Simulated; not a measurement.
## Point defects in CdSe

Consider a 16-atom supercell of CdSe in the zinc blende structure (space group F-43m, No. 216; a = 6.1333 Å) at its relaxed geometry.

One neutral defect a cell, atoms relaxed at fixed cell.

The values are results of r2SCAN, without spin-orbit coupling, not measurements.

```tsv
variant	largest displacement of a host atom from its site in the perfect cell	pressure
perfect supercell	–	0.0 GPa
Ru on a Se site, symmetric start (arrangement B)	0.03 Å	0.6 GPa
Ge on a Se site	…	0.1 GPa
Ru on a Se site (arrangement A)	0.06 Å	0.6 GPa
```

What belongs in the blanks?


- Ge on a Se site, largest displacement of a host atom from its site in the perfect cell: 0.04 Å

Other magnetic orders, which the real material may have, were not ruled out. The cell is small, so the values are those of an ordered compound at a high defect concentration; dilute-limit values will differ. The mesh was chosen for an insulator and is coarse for the gapless case. Defects with a symmetric start kept the site's symmetry and may sit on a saddle; the others started slightly shaken.
